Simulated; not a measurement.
rock-salt MoN (1 1 1) on corundum (0 0 1), 3 Mg on Mo sites at each interface (film strained to the substrate, started from cuts of the bulks and a machine-learned relaxation)

A periodic stack without vacuum, rock-salt MoN (1 1 1) on corundum (0 0 1), 3 Mg on Mo sites at each interface (film strained to the substrate, started from cuts of the bulks and a machine-learned relaxation): substrate slab Al36O54, film Mg6Mo22N28, surface cells [[-1, 1], [-2, -1]] and [[-2, 3], [-3, 1]], film strained by +2.7 and +2.7 %, outermost planes Al/Al and Mo/N as cut, which need not be the usual terminations and can put a slab off its formula.

The start was prepared with a machine-learned potential, and the result is one local minimum, with the in-plane cell held and forces under 0.04 eV/Å; the film can end far from its bulk form.

Level of theory: PBE (plane waves to 420 eV, PAW). No spin–orbit coupling; the runs are not spin-polarised; PBE gaps are too small against experiment. Its k-point mesh 4×4×1, Fermi–Dirac width 0.05 eV.

```
Property                                                                                    Value
--------------------------------------------------------------------------------  ---------------
interface area                                                                            60.1 Å²
period                                                                                    24.69 Å
gaps between the outermost planes at the two interfaces                           1.06 and 0.86 Å
Al–Mg contacts across the interfaces within 1.22 times the sum of covalent radii  14, mean 2.99 Å
Mg–O contacts across the interfaces within 1.22 times the sum of covalent radii   10, mean 2.19 Å
Al–Mo contacts across the interfaces within 1.22 times the sum of covalent radii   5, mean 2.92 Å
Al–N contacts across the interfaces within 1.22 times the sum of covalent radii    3, mean 1.94 Å
```

```
CELL_PARAMETERS angstrom
      8.32727     0.00194     0.17036
      4.16578     7.21169    -0.10112
      1.57376    -2.47294    24.80437
ATOMIC_POSITIONS crystal
  Al 0.61458 0.72227 0.11357
  Al 0.28051 0.38491 0.11888
  Al 0.94842 0.05090 0.11304
  Al 0.66603 0.34814 0.03936
  Al 0.29697 0.01814 0.03962
  Al 0.99273 0.68794 0.04526
  Al 0.95311 0.38181 0.10532
  Al 0.61778 0.04616 0.09716
  Al 0.29594 0.70807 0.09928
  Al 0.58111 0.41733 0.18717
  Al 0.24879 0.08100 0.18773
  Al 0.91533 0.75074 0.18724
  O  0.41497 0.46634 0.06118
  O  0.06633 0.14847 0.07158
  O  0.74494 0.80323 0.06617
  O  0.75116 0.49128 0.06692
  O  0.40497 0.15122 0.06168
  O  0.08516 0.82173 0.06861
  O  0.82658 0.30009 0.15671
  O  0.49411 0.96725 0.15364
  O  0.16620 0.63032 0.15636
  O  0.13529 0.30219 0.15886
  O  0.80162 0.96831 0.15486
  O  0.47109 0.63301 0.15349
  O  0.82199 0.61039 0.15708
  O  0.49132 0.27473 0.15429
  O  0.15992 0.94079 0.15629
  O  0.09530 0.47064 0.07554
  O  0.75570 0.13502 0.06608
  O  0.42731 0.80073 0.06458
  Al 0.53111 0.46510 0.29627
  Al 0.19746 0.12935 0.29688
  Al 0.86549 0.79584 0.29652
  Al 0.90561 0.42474 0.20974
  Al 0.57407 0.09110 0.20636
  Al 0.23745 0.76010 0.20707
  Al 0.54250 0.78787 0.27320
  Al 0.20872 0.45393 0.27613
  Al 0.87213 0.12123 0.27655
  Al 0.83975 0.48844 0.36478
  Al 0.49517 0.17029 0.36309
  Al 0.16340 0.82077 0.36583
  O  0.65761 0.54245 0.24463
  O  0.32751 0.20673 0.24442
  O  0.99130 0.87580 0.24483
  O  0.65533 0.23703 0.24441
  O  0.32389 0.90327 0.24392
  O  0.98953 0.57064 0.24504
  O  0.40924 0.71264 0.33257
  O  0.08290 0.37478 0.33286
  O  0.74460 0.04113 0.33379
  O  0.71993 0.70738 0.33246
  O  0.38258 0.38315 0.33214
  O  0.05435 0.04100 0.33463
  O  0.74283 0.35190 0.33377
  O  0.41588 0.01687 0.33248
  O  0.07628 0.68245 0.33317
  O  0.35198 0.54479 0.24368
  O  0.01656 0.21058 0.24613
  O  0.68523 0.87809 0.24382
  Al 0.78929 0.53189 0.47290
  Al 0.44849 0.20750 0.47135
  Al 0.11362 0.86722 0.47499
  Al 0.49378 0.83151 0.37901
  Al 0.15405 0.50314 0.38683
  Al 0.82369 0.16593 0.38640
  Al 0.45160 0.53107 0.46390
  Al 0.11647 0.20769 0.46134
  Al 0.79451 0.86248 0.46602
  Al 0.44787 0.87251 0.48206
  Al 0.09208 0.55743 0.53665
  Al 0.75198 0.23456 0.53335
  O  0.90578 0.62182 0.42209
  O  0.57560 0.28000 0.42025
  O  0.25894 0.95395 0.42689
  O  0.91035 0.31162 0.41999
  O  0.57175 0.95910 0.42966
  O  0.24266 0.64602 0.42174
  O  0.33146 0.44076 0.50763
  O  0.00243 0.10836 0.51022
  O  0.65972 0.76929 0.51460
  O  0.64883 0.44770 0.50531
  O  0.31664 0.11446 0.51503
  O  0.97738 0.78403 0.51247
  O  0.32034 0.77178 0.51137
  O  0.99422 0.43028 0.50698
  O  0.64687 0.10050 0.51176
  O  0.58357 0.63943 0.42601
  O  0.27169 0.27955 0.42036
  O  0.93500 0.95254 0.42362
  Mg 0.45604 0.18309 0.58676
  Mg 0.13672 0.08503 0.57945
  Mg 0.59565 0.74024 0.59362
  Mo 0.90088 0.88134 0.62840
  Mo 0.29072 0.59880 0.62463
  Mo 0.01080 0.49990 0.63711
  Mo 0.70326 0.32431 0.63556
  Mo 0.03229 0.72077 0.71887
  Mo 0.69690 0.56706 0.71623
  Mo 0.18949 0.23021 0.70419
  Mo 0.42985 0.44357 0.71521
  Mo 0.89310 0.10944 0.70703
  Mo 0.55494 0.99020 0.69957
  Mo 0.28066 0.87867 0.69602
  Mo 0.56553 0.19550 0.81460
  Mo 0.28573 0.09027 0.80665
  Mo 0.74808 0.72681 0.81058
  Mo 0.99850 0.94290 0.83783
  Mo 0.46099 0.64486 0.80566
  Mo 0.15708 0.44583 0.82162
  Mo 0.87913 0.36181 0.80757
  Mg 0.12547 0.67751 0.92415
  Mg 0.78860 0.59364 0.99271
  Mg 0.28897 0.35128 0.00470
  Mo 0.56768 0.37753 0.90768
  Mo 0.01560 0.16143 0.92845
  Mo 0.70904 0.94681 0.91172
  Mo 0.42885 0.81057 0.91147
  N  0.23473 0.44311 0.67025
  N  0.94107 0.30782 0.65762
  N  0.38650 0.01680 0.63936
  N  0.65823 0.13439 0.66316
  N  0.13353 0.89042 0.63155
  N  0.76997 0.73913 0.65556
  N  0.51873 0.60657 0.65260
  N  0.82692 0.95937 0.76576
  N  0.53776 0.83175 0.76075
  N  0.98877 0.52178 0.76027
  N  0.24513 0.71029 0.75289
  N  0.67413 0.36333 0.75521
  N  0.37598 0.25720 0.75778
  N  0.09642 0.09705 0.75555
  N  0.37219 0.47238 0.85033
  N  0.06895 0.29083 0.86444
  N  0.53622 0.01377 0.85512
  N  0.78101 0.20809 0.84846
  N  0.25243 0.89539 0.85085
  N  0.94483 0.73173 0.85725
  N  0.66352 0.58918 0.85957
  N  0.94886 0.96874 0.92070
  N  0.63168 0.82317 0.95173
  N  0.05097 0.56073 0.97779
  N  0.38819 0.64953 0.94307
  N  0.78091 0.34278 0.96509
  N  0.53379 0.22208 0.94565
  N  0.23409 0.05326 0.96448
```
